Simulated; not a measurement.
ZnS: response to strain

Take ZnS in the wurtzite structure (space group P6_3mc, No. 186; a = 3.845 Å, c = 6.305 Å) as the base. Axes: x lies along a and z along c of the hexagonal cell.

Strains are applied to the cell and any free atomic positions relax.

Level of theory: PBE, no spin-orbit coupling.

Notes on the quantities. energy relative to the base: free energy F.

| uniaxial strain ε_zz (%) | energy relative to the base (meV/atom) |
|---|---|
| 0 | 0.0 |
| 0.6 | 0.3 |
| 1.2 | 1.2 |
| 1.8 | ? |
| 2.4 | 4.7 |
| 3 | 7.4 |

Problem. Fit ΔE = Aε² + Bε³ (ε in %) to the rows shown and predict the withheld row.

Solution. Least squares on the printed values gives A = 0.813 and B = 0.0029 meV/atom (largest residual 0.0 meV/atom); this predicts 2.6 meV/atom, and the run gives 2.7 meV/atom, in agreement. The cubic term is too small to resolve from energies rounded to 0.1 meV/atom, so the sign of B says nothing about stiffening or softening.

No phonon test of stability was made.
